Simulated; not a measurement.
Junctions of SrTiO3 and BaTiO3 (001), cubic perovskite type (BaTiO3 held in this type, which need not be the stable form; untilted and non-polar, as the cell's symmetry holds it, where a distortion can lie lower), 4/4 superlattices on the lattice of BaTiO3 with an added in-plane strain; offsets are BaTiO3 less SrTiO3, HSE06 edges on the PBE line-up. Strains without a usable line-up are left out.

Levels used, each named beside its values: PBE (plane waves to 420 eV, PAW); HSE06 (plane waves to 420 eV, PAW). Geometries and values that name no level are of the first. Scalar-relativistic, without spin–orbit coupling; the runs are not spin-polarised; PBE gaps are too small against experiment. HSE06 ran on meshes of its own (5×5×5); its edges and gaps are taken over the mesh and over extra points off it, mostly where PBE has its edges.

```
lattice  added strain (%)  conduction offset (eV)
-------  ----------------  ----------------------
BaTiO3                 -3                   -0.13
BaTiO3                 -2                   -0.13
BaTiO3                 -1                   -0.12
BaTiO3                  0                   -0.11
BaTiO3                  1                   -0.12
BaTiO3                  3                   -0.13
```

**Question.** Does y = a + b x describe these rows, with x the second column and y the third?

**Answer.** The values span 0.02 only, too little against their rounding to fit.
